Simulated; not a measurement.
```yaml
crystal:
  lattice:
    - [10.10810, 0.02221, -1.59393]
    - [0.04677, 4.82634, 0.20657]
    - [0.05513, 0.21054, 5.39165]
  atoms:
    - { symbol: Zr, position: [0.15431, 0.42504, 0.74667] }
    - { symbol: Zr, position: [0.63435, 0.49641, 0.69836] }
    - { symbol: Zr, position: [0.35140, 0.56388, 0.27769] }
    - { symbol: Si, position: [0.87967, 0.49799, 0.33483] }
    - { symbol: Si, position: [0.40068, 0.95984, 0.80823] }
    - { symbol: Zr, position: [0.87379, 0.91927, 0.76134] }
    - { symbol: Si, position: [0.09333, 0.02282, 0.21349] }
    - { symbol: Zr, position: [0.64604, 0.07496, 0.21014] }
    - { symbol: O, position: [0.03737, 0.12058, 0.90550] }
    - { symbol: O, position: [0.52079, 0.23146, 0.87014] }
    - { symbol: O, position: [0.47569, 0.83148, 0.10370] }
    - { symbol: O, position: [0.95155, 0.75173, 0.14755] }
    - { symbol: O, position: [0.46076, 0.76332, 0.60500] }
    - { symbol: O, position: [0.97016, 0.61506, 0.61941] }
    - { symbol: O, position: [0.01702, 0.22808, 0.38821] }
    - { symbol: O, position: [0.52999, 0.33363, 0.37424] }
    - { symbol: O, position: [0.26927, 0.73756, 0.89273] }
    - { symbol: O, position: [0.70172, 0.84327, 0.87805] }
    - { symbol: O, position: [0.22691, 0.25829, 0.13520] }
    - { symbol: O, position: [0.78155, 0.34695, 0.07082] }
    - { symbol: O, position: [0.29970, 0.21163, 0.63646] }
    - { symbol: O, position: [0.78472, 0.25911, 0.53348] }
    - { symbol: O, position: [0.18922, 0.76832, 0.37640] }
    - { symbol: O, position: [0.75003, 0.73935, 0.41235] }
```

Calculation: PBE (plane waves to 420 eV, PAW). Spin–orbit coupling is left out; PBE gaps are too small against experiment. Its k-point mesh 2×4×4, Fermi–Dirac width 0.01 eV.

Problem. Give the composition and order of this alloy cell, and its volume, bond lengths and gap.

Solution. A 24-atom cell of (Zr,Si)O2 started in the monoclinic (baddeleyite) structure, site fractions Zr 0.625, Si 0.375, short-range order -0.30 among the nearest mixed sites of the first mixed sublattice (0 is random, a negative value favours unlike neighbours), space group P1 at the end, its cell sheared by up to 5° against the end member's.
| Item | Value |
|---|---|
| volume per atom | 10.96 Å³ |
| O–Zr bonds (within 1.22 times the sum of covalent radii) | 2.178 Å on average, from 1.981 to 2.587 (34) |
| O–Si bonds (within 1.22 times the sum of covalent radii) | 1.793 Å on average, from 1.676 to 1.973 (16) |
| check of the structure type | not passed: over a tenth of the atoms count other neighbours than the ideal type within 1.2 times their shortest bond (scaled by covalent radii), so no mixing enthalpy is given |
| PBE gap over the mesh and listed points off it | 3.70 eV |
